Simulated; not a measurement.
The parent structure is InP in the zinc blende structure (space group F-43m, No. 216; a = 5.9595 Å). Axes: x, y, z lie along the cube axes.

The values are results of plane-wave PAW DFT at the PBE level (unnamed code 420 eV), no spin-orbit coupling, not measurements.

Strains are applied to the cell and any free atomic positions relax.

One change was made to it. Results:

```json
[
 {"quantity": "valence-band top at Γ (three highest levels, from the VBM)", "base": "0.00, 0.00, 0.00 eV", "after": "0.00, -0.07, -0.13 eV"},
 {"quantity": "valley order (the lowest conduction-band minima on the path, energy above the VBM, named in the base's zone)", "base": "Γ 0.44 eV; L along ⟨111⟩ 1.38 eV; X along ⟨100⟩ 1.85 eV", "after": "Γ 0.37 eV; L along [1-1-1] 1.22 eV; L along [111] 1.41 eV; X along [001] 1.72 eV"},
 {"quantity": "energy relative to the base (free energy F)", "base": "0 meV/atom", "after": "+1.8 meV/atom"}
]
```

Name the change that was made.
(A) tensor shear ε_xy = +1.71 %
(B) tensor shear ε_xy = +2.00 %
(C) tensor shear ε_xy = +1.14 %

C, tensor shear ε_xy = +1.14 %. For comparison, the valley order in the other runs: tensor shear ε_xy = +1.71 % gives Γ 0.33 eV; L along [1-1-1] 1.14 eV; L along [111] 1.41 eV; X along [001] 1.62 eV; tensor shear ε_xy = +2.00 % gives Γ 0.30 eV; L along [1-1-1] 1.10 eV; L along [111] 1.42 eV; X along [001] 1.57 eV.

The levels and masses belong to the bands next to the band gap. Stability against distortions was not tested.
